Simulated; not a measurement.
Consider this model of amorphous alumina (Al32O48).

```xyz
80
Lattice="9.7742 0.0000 0.0000 0.0000 9.7742 0.0000 0.0000 0.0000 9.7742" Properties=species:S:1:pos:R:3 pbc="T T T"
Al     3.6011     6.8733     5.3449
Al     5.3965     4.7733     1.4843
Al     5.7750     5.4012     7.1386
Al     1.8920     8.7386     2.1703
Al     5.3105     7.7953     2.5799
Al     3.1310     7.0578     0.3029
Al     6.5565     0.8604     3.3665
Al     5.0925     1.6090     6.2766
Al     1.1047     9.0408     5.2110
Al     8.4254     7.8801     7.5132
Al     3.1652     4.4450     9.2436
Al     7.7358     5.4633     2.6095
Al     4.4066     4.0357     4.6319
Al     2.2824     1.3840     7.7773
Al     5.5872     8.4957     6.8246
Al     0.0805     0.2557     9.6088
Al     2.1591     1.8770     4.6138
Al     9.7082     4.2230     4.9423
Al     9.5619     1.2693     2.9500
Al     0.2329     6.6066     3.1179
Al     1.2306     6.8397     7.1171
Al     6.9581     0.5549     8.6247
Al     8.8895     4.9644     7.4568
Al     5.2240     2.5542     8.8025
Al     4.0649     9.6079     4.1649
Al     4.1367     2.4154     2.1748
Al     0.5523     3.2043     9.6467
Al     7.8768     2.5719     0.9646
Al     0.4217     6.0226     0.1698
Al     8.1158     8.4001     4.6218
Al     1.2907     3.8194     2.4375
Al     7.2452     3.3535     5.2224
O      4.2441     3.0834     0.5386
O      9.3468     4.5552     9.0961
O      0.5047     5.3502     6.3387
O      9.2898     9.7531     4.2525
O      8.4328     9.2646     8.7453
O      0.5177     2.5514     4.2412
O      2.3520     7.8366     6.1062
O      1.7064     0.9181     6.1101
O      4.8231     0.9025     2.8606
O      6.1087     6.2590     2.3130
O      3.2951     5.2718     4.8990
O      9.7608     2.8834     1.6911
O      6.4588     1.7229     0.1534
O      8.5803     3.5898     6.3297
O      4.7593     9.6990     5.7711
O      7.0909     4.1756     1.2913
O      0.5827     0.1543     1.6401
O      9.0680     1.8812     9.4209
O      5.8370     4.3335     5.6824
O      2.3829     0.2056     3.8041
O      1.9663     3.0443     8.5491
O      7.2395     8.4625     6.1908
O      1.5101     7.3614     0.9813
O      2.4535     6.1728     8.5477
O      6.6378     8.8594     3.3914
O      0.8867     5.0469     3.6154
O      4.9703     3.7992     2.9577
O      4.2504     7.8497     4.0012
O      9.1384     6.0757     1.6256
O      1.6644     4.5610     0.7955
O      3.8213     8.2798     1.4991
O      1.2907     7.8680     3.6104
O      8.0903     4.2291     3.9187
O      8.4140     6.8230     3.8797
O      3.8059     2.4423     5.1889
O      6.4392     1.8932     7.4587
O      9.7263     6.9531     8.4360
O      1.6078     0.1851     8.8324
O      4.8990     6.8687     6.6145
O      7.8558     1.4793     2.4113
O      4.0316     1.6353     7.7847
O      6.4656     1.8175     4.8510
O      4.8726     4.3008     8.2354
O      2.5567     2.6615     2.8550
O      9.6863     8.0709     6.2056
O      7.4323     6.0325     7.4829
O      4.1289     5.6451     0.6139
O      5.7925     9.0244     8.4378
```

The numbers are results of PBE, scalar-relativistic without spin-orbit coupling (plane waves to 420 eV, PAW), not measurements.

It comes from a melt-quench run on a machine-learned potential (CHGNet), relaxed afterwards by DFT. O atoms were pushed apart under 1.9 Å during the dynamics, to hinder bonds among them. It is a model cell: composition and starting density were chosen by hand, and all elements were melted together. No dispersion term was used. Its density started from a set value of 2.86 and ended at 2.90 g/cm³. The simulated quench (nominally 1100 K/ps over its main leg) is rapid and tends to freeze in more defects than a deposited or slowly cooled glass has. One small periodic cell is one sample of the glass; other quenches scatter about these values. The volume was free in the relaxation, at fixed shape. Stress components on the final sampling reach 2.2 GPa.

Bonds are counted up to Al-Al 2.66 Å, Al-O 2.42 Å, O-O 1.58 Å. Two cations that share two anions don't count as bonded, nor two that share one unless they lie closer than Al-Al 2.59 Å.

### Question
Give the coordination numbers, mean bond lengths and angles.

### Answer

```yaml
Mean coordination of Al by anions: 4.62 (14 with 4, 16 with 5, 2 with 6)
Mean coordination of O: 3.08 (3 with 2, 38 with 3, 7 with 4)
Mean Al-O bond: 1.860 Å (spread 0.116 Å, 148 counted)
Bond angle at Al: mean 107.1°, spread 23.8°
Bond angle at O: mean 114.6°, spread 18.2°
```

### Question
List the pairs of like atoms that count as bonded by the rules above.

### Answer
There are none by these rules.

### Question
What Bader charges do the atoms carry, from a run on the zone centre alone?

### Answer
Means (range): Al +2.53 e (+2.51 to +2.55), O -1.69 e (-1.71 to -1.65).
```
atom  charge (e)
----  ----------
Al1        +2.53
Al2        +2.53
Al3        +2.53
Al4        +2.52
Al5        +2.52
Al6        +2.51
Al7        +2.53
Al8        +2.54
Al9        +2.54
Al10       +2.54
Al11       +2.54
Al12       +2.54
Al13       +2.53
Al14       +2.53
Al15       +2.52
Al16       +2.52
Al17       +2.53
Al18       +2.54
Al19       +2.53
Al20       +2.52
Al21       +2.53
Al22       +2.51
Al23       +2.52
Al24       +2.53
Al25       +2.52
Al26       +2.53
Al27       +2.52
Al28       +2.54
Al29       +2.55
Al30       +2.53
Al31       +2.53
Al32       +2.53
O33        -1.69
O34        -1.69
O35        -1.68
O36        -1.67
O37        -1.69
O38        -1.69
O39        -1.68
O40        -1.67
O41        -1.70
O42        -1.69
O43        -1.65
O44        -1.70
O45        -1.68
O46        -1.68
O47        -1.70
O48        -1.68
O49        -1.68
O50        -1.69
O51        -1.71
O52        -1.71
O53        -1.68
O54        -1.70
O55        -1.69
O56        -1.66
O57        -1.68
O58        -1.69
O59        -1.70
O60        -1.71
O61        -1.69
O62        -1.71
O63        -1.66
O64        -1.68
O65        -1.68
O66        -1.68
O67        -1.70
O68        -1.68
O69        -1.70
O70        -1.66
O71        -1.70
O72        -1.70
O73        -1.68
O74        -1.69
O75        -1.68
O76        -1.69
O77        -1.69
O78        -1.68
O79        -1.69
O80        -1.65
```
